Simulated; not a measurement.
The parent structure is Re in the hcp (Mg type) structure (space group P6_3/mmc, No. 194; a = 2.752 Å, c = 4.440 Å; relaxed with 0.1 eV smearing). Axes: x lies along a and z along c of the hexagonal cell.

All numbers come from plane-wave PAW DFT at the PBEsol level (unnamed code 420 eV), without spin-orbit coupling.

For the base:

```
Item                             Value
-----------------------------  -------
Shortest interatomic distance  2.730 Å
Pressure                       0.0 GPa
```

Modification: biaxial strain −1.50 %, plane normal [001], relaxed out of plane (Cartesian); in-plane vectors clamped, the third vector and the atoms free.

Estimate the effect on the shortest interatomic distance.

The shortest interatomic distance falls by 0.019 Å, from 2.730 Å to 2.711 Å.

Predict the new pressure.

The pressure (mean of the normal stresses, compression positive) goes from zero to 8.5 GPa.

Whether these cells are dynamically stable was not tested. The final runs are not spin-polarised.
